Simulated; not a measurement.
**1T (CdI2-type) CaI2: interlayer binding energy by level of theory**

No measured value is used here.

| level (code) | value (meV/Å²) | cell (Å³/atom) |
|---|---|---|
| LDA | 7.1 | 36.93 |
| PBE | [?] | 46.68 |
| PBEsol | [?] | 40.26 |
| PBE-D3(BJ) | [?] | 39.29 |
| PBE-D4 | 11.9 | 39.26 |
| rVV10 | 14.1 | 40.02 |
| r²SCAN | 2.4 | 42.72 |
| HSE06-D3(BJ) | 18.5 | 39.29 |
| PBE0-D3(BJ) | 14.6 | 39.29 |

Question: What belongs in the gaps?

Answer: 
- PBE, value (meV/Å²): 0.5
- PBEsol, value (meV/Å²): 1.5
- PBE-D3(BJ), value (meV/Å²): 12.3

LDA, PBE, PBEsol, r²SCAN: the cell comes from a level without a dispersion term, which matters for the spacing of layers, chains or molecules. Values are at the level's own equilibrium cell; HSE06-D3(BJ) at the PBE-D3(BJ) cell; PBE0-D3(BJ) at the PBE-D3(BJ) cell. The program's density-functional and Hartree–Fock values are scalar-relativistic unless marked +SOC, with PAW data made under PBE.
